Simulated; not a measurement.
Start of a relaxation of (Si)6/(ZnS)12 zinc blende (110) superlattice on Si:

```yaml
crystal:
  lattice:
    - [3.86904, 0.00000, 0.00000]
    - [0.00000, 5.46735, 0.00000]
    - [0.00000, 0.00000, 34.67709]
  atoms:
    - { symbol: Si, position: [0.00000, 0.00000, 0.00000] }
    - { symbol: Si, position: [0.50000, 0.25000, 0.00000] }
    - { symbol: Si, position: [0.50000, 0.50000, 0.05579] }
    - { symbol: Si, position: [0.00000, 0.75000, 0.05579] }
    - { symbol: Si, position: [0.00000, 0.00000, 0.11157] }
    - { symbol: Si, position: [0.50000, 0.25000, 0.11157] }
    - { symbol: Si, position: [0.50000, 0.50000, 0.16736] }
    - { symbol: Si, position: [0.00000, 0.75000, 0.16736] }
    - { symbol: Si, position: [0.00000, 0.00000, 0.22315] }
    - { symbol: Si, position: [0.50000, 0.25000, 0.22315] }
    - { symbol: Si, position: [0.50000, 0.50000, 0.27893] }
    - { symbol: Si, position: [0.00000, 0.75000, 0.27893] }
    - { symbol: Zn, position: [0.00000, 0.00000, 0.33455] }
    - { symbol: S, position: [0.50000, 0.25000, 0.33455] }
    - { symbol: Zn, position: [0.50000, 0.50000, 0.38999] }
    - { symbol: S, position: [0.00000, 0.75000, 0.38999] }
    - { symbol: Zn, position: [0.00000, 0.00000, 0.44543] }
    - { symbol: S, position: [0.50000, 0.25000, 0.44543] }
    - { symbol: Zn, position: [0.50000, 0.50000, 0.50087] }
    - { symbol: S, position: [0.00000, 0.75000, 0.50087] }
    - { symbol: Zn, position: [0.00000, 0.00000, 0.55631] }
    - { symbol: S, position: [0.50000, 0.25000, 0.55631] }
    - { symbol: Zn, position: [0.50000, 0.50000, 0.61175] }
    - { symbol: S, position: [0.00000, 0.75000, 0.61175] }
    - { symbol: Zn, position: [0.00000, 0.00000, 0.66719] }
    - { symbol: S, position: [0.50000, 0.25000, 0.66719] }
    - { symbol: Zn, position: [0.50000, 0.50000, 0.72263] }
    - { symbol: S, position: [0.00000, 0.75000, 0.72263] }
    - { symbol: Zn, position: [0.00000, 0.00000, 0.77807] }
    - { symbol: S, position: [0.50000, 0.25000, 0.77807] }
    - { symbol: Zn, position: [0.50000, 0.50000, 0.83351] }
    - { symbol: S, position: [0.00000, 0.75000, 0.83351] }
    - { symbol: Zn, position: [0.00000, 0.00000, 0.88895] }
    - { symbol: S, position: [0.50000, 0.25000, 0.88895] }
    - { symbol: Zn, position: [0.50000, 0.50000, 0.94439] }
    - { symbol: S, position: [0.00000, 0.75000, 0.94439] }
```

Calculation: PBE (plane waves to 420 eV, PAW). Spin–orbit coupling is left out. Its k-point mesh 6×5×1, Fermi–Dirac width 0.01 eV.

Held fixed: cell quantities a, b, angles; free forces relaxed under 0.02 eV/Å.

Problem. What does it relax into, and how much energy is released?

Solution. The energy falls by 0.360 eV, and the end has space group Pmn2_1, which the start had and the run cannot lower.

```yaml
crystal:
  lattice:
    - [3.86904, 0.00000, 0.00000]
    - [0.00000, 5.46735, 0.00000]
    - [0.00000, 0.00000, 34.66488]
  atoms:
    - { symbol: Si, position: [0.00000, 0.97003, 0.00096] }
    - { symbol: Si, position: [0.50000, 0.21664, 0.00003] }
    - { symbol: Si, position: [0.50000, 0.45184, 0.05690] }
    - { symbol: Si, position: [0.00000, 0.70088, 0.05478] }
    - { symbol: Si, position: [0.00000, 0.95399, 0.11058] }
    - { symbol: Si, position: [0.50000, 0.20347, 0.11259] }
    - { symbol: Si, position: [0.50000, 0.45399, 0.16835] }
    - { symbol: Si, position: [0.00000, 0.70347, 0.16634] }
    - { symbol: Si, position: [0.00000, 0.95184, 0.22204] }
    - { symbol: Si, position: [0.50000, 0.20088, 0.22416] }
    - { symbol: Si, position: [0.50000, 0.47003, 0.27798] }
    - { symbol: Si, position: [0.00000, 0.71664, 0.27890] }
    - { symbol: Zn, position: [0.00000, 0.99230, 0.33176] }
    - { symbol: S, position: [0.50000, 0.26406, 0.33448] }
    - { symbol: Zn, position: [0.50000, 0.52856, 0.39016] }
    - { symbol: S, position: [0.00000, 0.77427, 0.39115] }
    - { symbol: Zn, position: [0.00000, 0.02529, 0.44617] }
    - { symbol: S, position: [0.50000, 0.27369, 0.44527] }
    - { symbol: Zn, position: [0.50000, 0.52473, 0.50083] }
    - { symbol: S, position: [0.00000, 0.77338, 0.50135] }
    - { symbol: Zn, position: [0.00000, 0.02494, 0.55663] }
    - { symbol: S, position: [0.50000, 0.27362, 0.55629] }
    - { symbol: Zn, position: [0.50000, 0.52482, 0.61167] }
    - { symbol: S, position: [0.00000, 0.77349, 0.61191] }
    - { symbol: Zn, position: [0.00000, 0.02482, 0.66727] }
    - { symbol: S, position: [0.50000, 0.27349, 0.66703] }
    - { symbol: Zn, position: [0.50000, 0.52494, 0.72231] }
    - { symbol: S, position: [0.00000, 0.77362, 0.72264] }
    - { symbol: Zn, position: [0.00000, 0.02473, 0.77810] }
    - { symbol: S, position: [0.50000, 0.27338, 0.77758] }
    - { symbol: Zn, position: [0.50000, 0.52529, 0.83276] }
    - { symbol: S, position: [0.00000, 0.77369, 0.83366] }
    - { symbol: Zn, position: [0.00000, 0.02856, 0.88877] }
    - { symbol: S, position: [0.50000, 0.27427, 0.88779] }
    - { symbol: Zn, position: [0.50000, 0.49230, 0.94717] }
    - { symbol: S, position: [0.00000, 0.76406, 0.94446] }
```
